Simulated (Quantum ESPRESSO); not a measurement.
Worked example: self-consistent single point of SbS2 (P1, 6 atoms in the cell) in Quantum ESPRESSO.

Level of theory: PBEsol, GBRV 1.5 ultrasoft (PBESOL) pseudopotentials (plane waves; Quantum ESPRESSO).

The change in words: lattice scaled by 0.98. Reference geometry:
```
SbS2
1.0
   -3.03071     3.03071     5.79760
    3.03071    -3.03071     5.79760
    3.03071     3.03071    -5.79760
Sb S
2 4
Direct
  0.75493   0.25121   0.51019
  0.00629   0.00428   0.02124
  0.88485   0.91147   0.53717
  0.08768   0.61886   0.93936
  0.35125   0.33573   0.45416
  0.66499   0.12844   0.03788
```

Reference input (self-consistent single point, DFT, PBEsol, plane waves, GBRV 1.5 ultrasoft (PBESOL) pseudopotentials): ecutwfc = 40 Ry; ecutrho = 200 Ry; occupations = smearing; smearing = gaussian; degauss = 0.0073499 Ry; potentials = {Sb: sb_pbesol_v1.4.uspp.F.UPF, S: s_pbesol_v1.4.uspp.F.UPF}; K_POINTS = automatic 3 3 4 0 0 0; conv_thr = 1e-11 Ry. This run's input differs from it in these lines:

```diff
@@ -25,5 +25,5 @@
 CELL_PARAMETERS bohr
-  -5.727221312     5.727221312    10.955866732
-   5.727221312    -5.727221312    10.955866732
-   5.727221312     5.727221312   -10.955866732
+  -5.612677452     5.612677452    10.736749208
+   5.612677452    -5.612677452    10.736749208
+   5.612677452     5.612677452   -10.736749208
 ATOMIC_POSITIONS crystal
```

Output (repeated stretches shortened):

```
     Self-consistent Calculation

     iteration #  1     ecut=    40.00 Ry     beta= 0.70

     total energy              =    -464.54434405 Ry
     estimated scf accuracy    <       1.26562876 Ry

     iteration #  2     ecut=    40.00 Ry     beta= 0.70

     total energy              =    -464.91067469 Ry
     estimated scf accuracy    <       0.99945172 Ry

     iteration #  3     ecut=    40.00 Ry     beta= 0.70

     total energy              =    -465.12922200 Ry
     estimated scf accuracy    <       0.01563435 Ry

   [... 10 blocks of this kind left out ...]

     iteration # 14     ecut=    40.00 Ry     beta= 0.70

     total energy              =    -465.13783370 Ry
     estimated scf accuracy    <          1.3E-10 Ry

     iteration # 15     ecut=    40.00 Ry     beta= 0.70
     End of self-consistent calculation

     the Fermi energy is     3.8880 ev

!    total energy              =    -465.13783370 Ry
     estimated scf accuracy    <          5.1E-12 Ry
     smearing contrib. (-TS)   =      -0.00079227 Ry
     internal energy E=F+TS    =    -465.13704142 Ry

     convergence has been achieved in  15 iterations

     Forces acting on atoms (cartesian axes, Ry/au):

     atom    1 type  1   force =    -0.01542989   -0.03510595   -0.02164575
     atom    2 type  1   force =    -0.02388225   -0.04956310    0.01409521
     atom    3 type  2   force =    -0.01577111    0.02876196   -0.02006245
     atom    4 type  2   force =     0.02351705    0.06064615    0.02418194
     atom    5 type  2   force =     0.04229438    0.01184840    0.00483196
     atom    6 type  2   force =    -0.01072819   -0.01658746   -0.00140090

     Total force =     0.117489     Total SCF correction =     0.000006

          total   stress  (Ry/bohr**3)                   (kbar)     P=       39.27
   0.00026912   0.00001419   0.00008797           39.59        2.09       12.94
   0.00001419   0.00025240   0.00013142            2.09       37.13       19.33
   0.00008797   0.00013142   0.00027936           12.94       19.33       41.10

   JOB DONE.
```

The run converged in 15 iterations. Against the reference run the free energy goes up by 30.2 meV/atom, the pressure goes from 0.85 to 3.93 GPa and the largest force goes from 1.238 to 1.784 eV/Å.

The starting cell comes from a database of computed structures (which also holds hypothetical and non-ambient phases and stackings), without a prior relaxation at this level. Its atoms were displaced at random from the sites of space group no. 122. For this run, on top of that: lattice scaled by 0.98. With a pressure of about 4 GPa the cell is away from its equilibrium volume at this level. Forces in this geometry exceed 1 eV/Å. The run gives no clean gap (levels at the Fermi energy touch, overlap or are partly filled at this smearing), which alone does not show that the compound is a metal.

Cost on one core of a shared machine: roughly 4 min.
